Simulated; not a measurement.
Consider CdS in the wurtzite structure (space group P6_3mc, No. 186).

```yaml
crystal:
  lattice:
    - [4.12436, 0.00000, 0.00000]
    - [-2.06218, 3.57180, 0.00000]
    - [0.00000, 0.00000, 6.70817]
  atoms:
    - { symbol: Cd, position: [0.33333, 0.66667, 0.00017] }
    - { symbol: Cd, position: [0.66667, 0.33333, 0.50017] }
    - { symbol: S, position: [0.33333, 0.66667, 0.37683] }
    - { symbol: S, position: [0.66667, 0.33333, 0.87683] }
```

The values are results of PBEsol (plane waves to 420 eV, PAW, no spin-orbit coupling), not measurements.

Base values:

The valence-band top at Γ comes out as 0.00, 0.00, -0.05 eV.

The change: every lattice vector is stretched by 0.60 %; the atoms relax in the strained cell.

Task: How does this affect the valence-band top at Γ?

Result: The valence-band top at Γ (three highest levels, from the VBM) changes from 0.00, 0.00, -0.05 eV to 0.00, 0.00, -0.04 eV.

Task: What does the calculation give for the mean gap deformation potential ΔEg/Δln V after the change?

Result: The mean gap deformation potential ΔEg/Δln V comes out as -2.2 eV.

Stability against distortions was not tested.

The program is a quantum-chemistry and plane-wave code.
